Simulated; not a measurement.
## A computed series for Si: thickness series

The parent structure is Si in the diamond structure (space group Fd-3m, No. 227; a = 5.4443 Å). Axes: x, y, z lie along the cube axes.

Free-standing slabs (2 atom(s) a layer) normal to [110] with 15 Å of vacuum; in-plane cell held at bulk. The atoms were relaxed without spin polarisation from the bulk-cut positions and kept that symmetry: the two atoms of each outer layer stay at equal height, so the faces are neither buckled nor reconstructed, and real Si(110) faces, which can do both, lie lower in energy.

The values are results of Kohn–Sham DFT with the r2SCAN functional, run with PAW and 500 eV plane waves, no spin-orbit coupling, not measurements.

Notes on the quantities. excess energy per area of both faces: slab less bulk energy over the cell's area: twice a surface energy; uncertain by up to 0.1 J/m²; layer's space group: with vacuum.

| variant | excess energy per area of both faces | layer's space group | thickness between the outermost nuclei |
|---|---|---|---|
| 1 layer | – | Pmma (No. 51) | – |
| 2 layers | 3.03 J/m² | Pmna (No. 53) | 1.67 Å |
| 3 layers | 3.52 J/m² | Pmma (No. 51) | 3.63 Å |
| 4 layers | 3.8 J/m² | Pmna (No. 53) | 5.39 Å |
| 5 layers | 3.8 J/m² | Pmma (No. 51) | 7.41 Å |
| 6 layers | 3.9 J/m² | Pmna (No. 53) | 9.18 Å |
| 7 layers | 3.9 J/m² | Pmma (No. 51) | 11.16 Å |

The excess energy carries the mismatch between the slab's and the bulk's meshes. Whether these cells are dynamically stable was not tested.
